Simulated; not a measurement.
## Pd: biaxial strain +1.86 %, plane normal [001], relaxed out of plane

Base system: Pd in the fcc (Cu type) structure (space group Fm-3m, No. 225; a = 3.945 Å; relaxed with 0.1 eV smearing). Axes: x, y, z lie along the cube axes.

Modification: tensile biaxial strain of 1.86 % in the plane normal to [001], as in epitaxy on a mismatched substrate; the out-of-plane cell vector and the atoms relax.

Computed with PBE (PAW; 420 eV plane waves; without spin-orbit coupling), earlier PAW set. k-mesh 29×29×29 (Γ-centred); smearing 0.1 eV (Fermi–Dirac).

```tsv
quantity	base	changed	shift
volume per atom	15.35 Å³	15.49 Å³	+0.14 Å³
space group	Fm-3m (No. 225)	I4/mmm (No. 139)	–
shortest interatomic distance	2.790 Å	2.778 Å	-0.012 Å
energy relative to the base (free energy F)	0 meV/atom	+3.9 meV/atom	+3.9 meV/atom
pressure (mean of the normal stresses, compression positive)	0.0 GPa	-1.4 GPa	-1.4 GPa
band gap	zero	zero	–
out-of-plane strain	–	-2.76 %	–
ratio −ε⊥/ε∥	–	1.48	–
```

Stability against distortions was not tested. All final runs are without spin polarisation.
